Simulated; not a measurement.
Report: zincblende BP (F-43m), uniaxial stress along [001]

Cell and atoms are relaxed with PBEsol to each stress (compression positive); bands and masses by PBE with spin-orbit coupling, rigid bands (plane waves, PAW). Strains are changes of length against the unloaded cell.

```cif
data_B4P4
_chemical_formula_sum 'B4 P4'
_space_group_name_H-M_alt 'F-43m'
_space_group_IT_number 216
_space_group_name_Hall 'F -4 2 3'
_cell_length_a 4.52016
_cell_length_b 4.52016
_cell_length_c 4.52016
_cell_angle_alpha 90.000
_cell_angle_beta 90.000
_cell_angle_gamma 90.000
loop_
_atom_site_label
_atom_site_type_symbol
_atom_site_symmetry_multiplicity
_atom_site_Wyckoff_symbol
_atom_site_fract_x
_atom_site_fract_y
_atom_site_fract_z
_atom_site_occupancy
B1 B 4 a 0.00000 0.00000 0.00000 1
P1 P 4 d 0.75000 0.75000 0.75000 1
```
(The calculation used a cell of 2 atoms; values per cell refer to that cell.)

```csv
stress (GPa),strain [001] (%),strain [100] (%),gap (eV),mₑ* [001],mₑ* [100],mₕ* [001],mₕ* [100]
-20.00,6.36,-0.96,0.739,0.25,0.39,0.26,0.35
-12.00,3.79,-0.63,0.919,0.25,0.40,0.28,0.37
-4.00,1.26,-0.23,1.109,0.24,0.41,0.33,0.42
0,0,0,1.209,0.33,0.33,0.43,0.43
4.00,-1.27,0.25,0.980,1.40,0.24,0.50,0.35
12.00,-3.87,0.83,0.475,1.23,0.24,0.47,0.26
20.00,-6.69,1.58,closed,-,-,-,-
```

[001] is the direction of the load; [010] strains as [100]. Masses are conductivity masses at 300 K in electron masses. Closed means a gap under a few hundredths of an eV.

Problem. From the two loads next to zero, find the Young modulus and Poisson's ratio (minus the transverse over the axial strain).

Solution. Between -4.00 and 4.00 GPa the strain along [001] changes by -2.53 % and that along [100] by 0.48 %. The modulus is 8.00/0.0253 = 320 GPa and Poisson's ratio ν is 0.19 (PBEsol, atoms relaxed). Along [001] C₁₁ = E(1 − ν)/((1 + ν)(1 − 2ν)) and C₁₂ = C₁₁ν/(1 − ν), which gives C₁₁ ≈ 350 GPa and C₁₂ ≈ 81 GPa.

Problem. How fast does the gap move on either side of zero load?

Solution. Under tension, (1.109 − 1.209) eV over -4.00 GPa = 25 meV/GPa, or about -7.9 eV per unit strain; under compression, (0.980 − 1.209) eV over 4.00 GPa = -57 meV/GPa, or about 18 eV per unit strain. The two slopes part by 82 meV/GPa; gaps are resolved to about 0.01 eV, which allows 5 meV/GPa, so they differ, even in sign: the gap has a turning point near zero load. The gap closes between 12.00 and 20.00 GPa at this level.

Problem. Take the carrier density and the relaxation time as fixed, so that ρ ∝ m*. What gauge factor (Δρ/ρ)/ε follows for current along [001] at the loads next to zero?

Solution. electrons at -4.00 GPa: (0.24/0.33 − 1)/0.0126 ≈ -22; holes at -4.00 GPa: (0.33/0.43 − 1)/0.0126 ≈ -18; electrons at 4.00 GPa: (1.40/0.33 − 1)/-0.0127 ≈ -260; holes at 4.00 GPa: (0.50/0.43 − 1)/-0.0127 ≈ -13. These are means over a finite load; the small-strain gauge factor differs, most where the load has already emptied the upper valleys or bands. Carriers and loads whose mass moves by under 12 % aren't resolved and aren't listed. The change of shape, which adds a term of order 1 to 2, and that of the scattering between valleys or bands are left out.

Masses are those of dilute carriers in rigid bands with one relaxation time, without polarons. Third decimals of gaps are kept for the arithmetic. Every relaxation keeps the zincblende phase (space group I-4m2 under this load), so a transition, a distortion that breaks the symmetry or fracture can't show. The smearing differs between some rows.
